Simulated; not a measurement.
Base system: Pd in the fcc (Cu type) structure (space group Fm-3m, No. 225; a = 3.8777 Å; relaxed with 0.1 eV smearing). Axes: x, y, z lie along the cube axes.

The values are results of PBEsol, no SOC, not measurements.

Strains are applied to the cell and any free atomic positions relax; under biaxial strain the out-of-plane vector relaxes too.

One change was made to it. Results:

The shortest interatomic distance falls by 1.4 pm (274.2 pm → 272.8 pm); the energy grows by 0.4 meV/atom.

Which of these changes matches the shifts?
A. biaxial strain −0.50 %, plane normal [001], relaxed out of plane
B. biaxial strain −2.00 %, plane normal [001], relaxed out of plane
C. biaxial strain +0.50 %, plane normal [001], relaxed out of plane
D. biaxial strain −1.00 %, plane normal [001], relaxed out of plane

A, biaxial strain −0.50 %, plane normal [001], relaxed out of plane. For comparison, the shortest interatomic distance in the other runs: biaxial strain −1.00 %, plane normal [001], relaxed out of plane gives 271.5 pm; biaxial strain +0.50 %, plane normal [001], relaxed out of plane gives 273.9 pm; biaxial strain −2.00 %, plane normal [001], relaxed out of plane gives 268.7 pm.

Stability against distortions was not tested. All final runs are without spin polarisation.
